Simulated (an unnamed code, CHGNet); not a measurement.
For TeO₂ (P4₁2₁2, No. 92), the machine-learned potential CHGNet-r²SCAN (trained on r²SCAN data) gives:

- lattice constant a: 4.927 Å
- lattice parameter c: 7.680 Å

What does r²SCAN (unnamed code, PAW) give for the same quantities?


- lattice constant a: 4.845 Å (drops by 1.7 %)
- lattice parameter c: 7.708 Å (rises by 0.4 %)

Changes are worked out from the printed values.

Unless a cell is named, each level is at its own relaxed cell (CHGNet-r²SCAN 15.53, r²SCAN 15.08 Å³/atom).

The unnamed code's density-functional and Hartree–Fock values are scalar-relativistic unless marked +SOC, with PAW data made under PBE.
